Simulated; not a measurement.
```
CELL_PARAMETERS angstrom
      3.97704     0.00000     0.00000
      0.00000     3.97704     0.00000
      0.00000     0.00000    31.58843
ATOMIC_POSITIONS crystal
  Sr 0.00000 0.00000 0.00396
  O  0.50000 0.50000 0.99928
  Ti 0.50000 0.50000 0.06437
  O  0.50000 0.00000 0.06168
  O  0.00000 0.50000 0.06168
  Sr 0.00000 0.00000 0.12698
  O  0.50000 0.50000 0.12374
  Ti 0.50000 0.50000 0.18906
  O  0.50000 0.00000 0.18605
  O  0.00000 0.50000 0.18605
  Sr 0.00000 0.00000 0.25120
  O  0.50000 0.50000 0.24823
  Ti 0.50000 0.50000 0.31359
  O  0.50000 0.00000 0.31053
  O  0.00000 0.50000 0.31053
  Sr 0.00000 0.00000 0.37564
  O  0.50000 0.50000 0.37273
  Ti 0.50000 0.50000 0.43806
  O  0.50000 0.00000 0.43500
  O  0.00000 0.50000 0.43500
  Sr 0.00000 0.00000 0.50024
  O  0.50000 0.50000 0.49722
  Ti 0.50000 0.50000 0.56236
  O  0.50000 0.00000 0.55934
  O  0.00000 0.50000 0.55934
  Sr 0.00000 0.00000 0.62524
  O  0.50000 0.50000 0.62169
  Ti 0.50000 0.50000 0.68579
  O  0.50000 0.00000 0.68283
  O  0.00000 0.50000 0.68283
  Na 0.00000 0.00000 0.73876
  O  0.50000 0.50000 0.74737
  Ta 0.50000 0.50000 0.80816
  O  0.50000 0.00000 0.81174
  O  0.00000 0.50000 0.81174
  Na 0.00000 0.00000 0.86610
  O  0.50000 0.50000 0.87404
  Ta 0.50000 0.50000 0.93517
  O  0.50000 0.00000 0.93859
  O  0.00000 0.50000 0.93859
```

Calculation: PBE (plane waves to 420 eV, PAW). Spin–orbit coupling is left out; the runs are not spin-polarised. Its k-point mesh 9×9×1, Fermi–Dirac width 0.05 eV.

Q: This cell holds two materials in layers. Name them, and say how far bulk SrTiO3 is strained, in plane and along the normal, when held on this in-plane lattice.

A: A (001) superlattice of 6 unit cells of SrTiO3 and 2 of NaTaO3 (both in the cubic perovskite type), in-plane lattice that of NaTaO3; the cell holds Sr6O24Ti6Na2Ta2 (NaTaO3 held in this type, which need not be the stable form; untilted, as the cell's symmetry holds it, where a distortion can lie lower; ending in P4mm with a mean c/a of 0.99, so no longer cubic).
```
Quantity                                                                                  Result
-------------------------------------------------------------------------  ---------------------
strain of bulk SrTiO3 held on this lattice, in plane and along the normal  +1.03 %, then -0.63 %
```
